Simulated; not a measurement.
The starting structures come from a database of crystals and need not be the phases stable at ambient conditions.

 Where the default PAW files enter, the runs use the earlier of the program's two default sets.

By PBEsol, the system below comes out a metal.

The ballistic (Sharvin) conductance counts the channels at the Fermi level: G/A = (e²/h) × channels of both spins per area.

Input:

```
CELL_PARAMETERS angstrom
      2.75607     0.00000     0.00000
     -0.91869     2.59845     0.00000
      0.91869     1.29923     2.31783
ATOMIC_POSITIONS crystal
  Al 0.00000 0.00000 0.00000
```

Space group of this cell: Fmmm. The cell is strained (lengths along the current scaled by 1.03, ions clamped).

The current flows along the normal of the first two printed cell vectors. No spin-orbit coupling; the value is a mean over 0.1 eV about the Fermi level.

Task: Give the ballistic conductance per area that PBEsol yields.

Result: 1.7 × 10¹⁵ S/m² for both spins.
